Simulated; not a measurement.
# How the lattice parameter a of C (diamond, Fd-3m, No. 227, conventional cubic cell) moves with the method

No measured value is used here.

| level (code) | value (Å) |
|---|---|
| LDA | [?] |
| PBE | [?] |
| PBEsol | 3.554 |
| PBE-D3(BJ) | 3.557 |
| r²SCAN | 3.560 |
| r²SCAN+rVV10 | 3.558 |

Q: Fill in the missing entries.

A: 
- LDA, value (Å): 3.532
- PBE, value (Å): 3.572

Cutoffs differ between the levels. The program's density-functional and Hartree–Fock values are scalar-relativistic unless marked +SOC, with PAW data made under PBE.
